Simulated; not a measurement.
Short convergence ladders for the (001) slab of CsPbCl3 (cut from a parent of space group no. 221; 10 atoms in the cell)

```xyz
10
Lattice="5.6380 0.0000 0.0000 0.0000 5.6380 0.0000 0.0000 0.0000 22.4570" Properties=species:S:1:pos:R:3 pbc="T T T"
Cs     0.0000     0.0000     9.8190
Pb     2.8190     2.8190     7.0000
Cl     2.8190     0.0000     7.0000
Cl     0.0000     2.8190     7.0000
Cl     2.8190     2.8190     9.8190
Cs     0.0000     0.0000    15.4570
Pb     2.8190     2.8190    12.6380
Cl     2.8190     0.0000    12.6380
Cl     0.0000     2.8190    12.6380
Cl     2.8190     2.8190    15.4570
```

Base method: PBE (plane waves, PAW).

Base settings: basis.ecutwfc = 420 eV; kpoints.mp_grid.grid = 3 3 1; hamiltonian.xc = pbe; hamiltonian.pseudopotentials = {kind: paw} (the program's default PAW files); scf.occupations.method = fermi_dirac; scf.occupations.width = 0.05 eV.

The count of work is k-points × plane waves × bands × iterations; it is no time. Core times come from one kind of shared machine, to one figure; runs under 30 s give none.

**The vacuum**

The two faces of this slab differ, so it carries a dipole, and no dipole correction was used. The slow drift below comes mostly from the field between periodic images, and some of it is left even at the last step. The vacuum widths found here hold for such uncorrected runs, not for slabs with like faces or with a dipole correction.

The mesh stays at the base's, so the ladder's end is converged at best in this setting alone.

Only quantities that move along the ladder and can be compared are tabulated.

| vacuum between outermost atoms (Å) | free energy less the last step's (meV/atom) | largest difference of a force vector from the last step's (eV/Å) | gap on the mesh (eV) | count of work / last |
|---|---|---|---|---|
| 3.0 | -26.57 | 0.378 | 3.036 | 0.26 |
| 4.0 | -15.66 | 0.319 | 2.951 | 0.32 |
| 5.0 | -8.77 | 0.313 | 3.067 | 0.35 |
| 6.0 | -5.79 | 0.262 | 3.181 | 0.37 |
| 7.0 | -4.31 | 0.219 | 3.262 | 0.40 |
| 8.0 | -3.45 | 0.185 | 3.315 | 0.43 |
| 10.0 | -2.45 | 0.136 | 3.377 | 0.48 |
| 12.0 | -1.83 | 0.102 | 3.411 | 0.53 |
| 14.0 | -1.40 | 0.078 | 3.434 | 0.58 |
| 17.0 | -0.94 | 0.053 | 3.455 | 0.66 |
| 20.0 | -0.62 | 0.035 | 3.469 | 0.74 |
| 25.0 | -0.25 | 0.014 | 3.483 | 0.87 |
| 30.0 | 0.00 | 0.000 | 3.491 | 1.0 |

Smallest vacuum between outermost atoms (Å) that holds the gap on the mesh within 0.02 eV of the last step, with all finer ones: 25.0; the step before is off by 0.022 eV.

Smallest vacuum between outermost atoms (Å) that holds the free energy within 5 meV/atom of the last step, with all finer ones: 7.0, at 0.40 of the last step's count of work; the step before is off by 5.8 meV/atom.

Smallest vacuum between outermost atoms (Å) that holds the forces within 0.02 eV/Å: not settled: the last two steps still differ by 0.014 eV/Å, over half the tolerance, so the ladder does not show it.

**The k-point mesh**

Only quantities that move along the ladder and can be compared are tabulated.

```csv
kpoints.mp_grid.grid,free energy less the last step's (meV/atom),largest difference of a force vector from the last step's (eV/Å),gap on the mesh (eV),count of work / last,core time / last (rough)
1 1 1,-499.02,0.288,4.336,0.054,–
2 2 1,73.20,0.152,2.361,0.14,–
3 3 1,-12.04,0.038,3.434,0.14,–
4 4 1,2.86,0.015,2.425,0.29,–
5 5 1,-0.72,0.005,2.870,0.29,–
6 6 1,0.20,0.002,2.429,0.48,0.4
7 7 1,-0.06,0.001,2.666,0.48,0.5
8 8 1,0.02,0.000,2.430,0.71,0.7
10 10 1,0.00,0.000,2.430,1.0,0.9
11 11 1,0.00,0.000,2.526,1.0,1
```

Coarsest kpoints.mp_grid.grid that holds the forces within 0.01 eV/Å of the last step, with all finer ones: 5 5 1, at 0.29 of the last step's count of work; the step before is off by 0.015 eV/Å.

Coarsest kpoints.mp_grid.grid that holds the free energy within 0.5 meV/atom of the last step, with all finer ones: 6 6 1, at about 0.4 of the last step's time; the step before is off by 0.72 meV/atom.

The gap on the mesh jumps up and down from mesh to mesh; it is no smooth measure of convergence.

**The depth of the slab**

On a (001) slab of CsPbCl3 (cut from a parent of space group no. 221; 5 atoms in the cell), and deeper slabs.

Surface energy = (E_slab − N e_bulk)/2A, with e_bulk from the bulk crystal on its finest mesh (84 k-points); errors per atom of slab and bulk, whose meshes differ, grow with N. The 3 3 1 mesh puts the 10-atom slab about 12 meV/atom too low (see the mesh ladder), and an error of this size per atom accounts for most of the steady fall of the surface energy below: it is an artefact of the mesh, not an effect of depth.

The mesh stays at the base's, so the ladder's end is converged at best in this setting alone.

Only quantities that move along the ladder and can be compared are tabulated.

| atoms | unrelaxed surface energy (J/m²) | gap on the mesh (eV) | count of work / last |
|---|---|---|---|
| 5 | 0.110 | 3.920 | 0.073 |
| 10 | 0.109 | 3.434 | 0.23 |
| 15 | 0.096 | 3.134 | 0.43 |
| 20 | 0.082 | 2.936 | 0.69 |
| 25 | 0.067 | 2.788 | 1.0 |

Smallest size that holds the unrelaxed surface energy within 0.02 J/m²: not shown by this ladder: the last two steps still differ by 0.015 J/m², mostly from the coarse mesh of the slabs. Deeper slabs on this mesh would not cure it; a finer mesh is needed first.

Smallest size that holds the gap on the mesh within 0.1 eV: not settled: the last two steps still differ by 0.15 eV, over half the tolerance, so the ladder does not show it.

On the base run: the starting cell has typed, rounded lattice constants, without a prior relaxation at this level. The slab is cut from that crystal, and its faces are unrelaxed. Its lattice was rescaled by up to half a per cent. Spin-orbit coupling is off. Spin polarisation is off, though cut faces can carry moments; a gap of a slab can lie between surface states. The two faces of this cut differ, and no dipole correction was used. Another mesh or the band path of this cell gives a smaller gap, so this value is not converged in the mesh.

Keys are those of the program.
